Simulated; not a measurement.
The complex Mo vacancy + Ge on the Mo site in bcc Mo (the Mo site; Mo 2.74 Å away) and its isolated parts, neutral cells.

Computed with PBE, PAW (plane waves to 420 eV). Details: 54-site cell; 4×4×4 shifted k-points; finite-size errors of tenths of an eV; the relaxation kept the symmetry of the starting site.

```tsv
defect	charge	E_f, elements as references (eV)
Mo vacancy	0	2.96
Ge on the Mo site	0	0.05
Mo vacancy + Ge on the Mo site	0	2.56
```

Binding energy, the parts less the complex: 2.96 + 0.05 − (2.56) = 0.45 eV, bound.
